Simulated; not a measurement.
The structure below, a hypothetical stacking of GaSe layers (two per cell, the second turned by 180° and shifted), was relaxed with DFT with PBE-D3(BJ), PAW potentials and a 420 eV plane-wave cutoff, spin-orbit coupling left out.

Space group P6₃/mmc (No. 194); a = b = 3.776 Å, c = 15.786 Å, α = β = 90.00°, γ = 120.00°

```json
[
 {"atom": "Se", "site": "4f", "symmetry": "3m.", "x": "0.6667", "y": "0.3333", "z": "0.0983"},
 {"atom": "Ga", "site": "4e", "symmetry": "3m.", "x": "0.0000", "y": "0.0000", "z": "0.1726"}
]
```

Task: Write out a cell with all atoms.

Result: 
```
GaSe
1.0
    3.77570     0.00000     0.00000
   -1.88785     3.26985     0.00000
    0.00000     0.00000    15.78640
Se Ga
4 4
Cartesian
  1.88785   1.08995   1.55113
  1.88785   1.08995   6.34207
  0.00000   2.17990   9.44433
  0.00000   2.17990  14.23527
  0.00000   0.00000   2.72475
  0.00000   0.00000   5.16844
  0.00000   0.00000  10.61795
  0.00000   0.00000  13.06164
```
This is the conventional cell.

Relaxations keep the symmetry of their start, so a distortion to a lower symmetry or another phase is not found.
